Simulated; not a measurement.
## Response to strain in CaSe

The reference is CaSe in the rock salt structure (space group Fm-3m, No. 225; a = 5.9579 Å). Axes: x, y, z lie along the cube axes.

Strains are applied to the cell and any free atomic positions relax; under biaxial strain the out-of-plane vector relaxes too.

All numbers come from PBE (plane waves to 420 eV, PAW, spin-orbit coupling left out).

```csv
"biaxial strain, plane normal [001], relaxed out of plane (%)",out-of-plane strain (%)
0,0.00
0.5,-0.18
1,-0.37
1.5,-0.55
2,-0.72
2.5,?
3,-1.07
```

Q: Fit ε⊥ = −νε + γε² (strains in %) to the rows shown and predict the withheld row.

A: Least squares on the printed values gives ν = 0.37 (the biaxial Poisson response) and γ = 0.005 (largest residual 0.00 %); this predicts -0.90 %, and the run gives -0.90 %, in agreement.

Whether these cells are dynamically stable was not tested.

The program is an electronic-structure code.
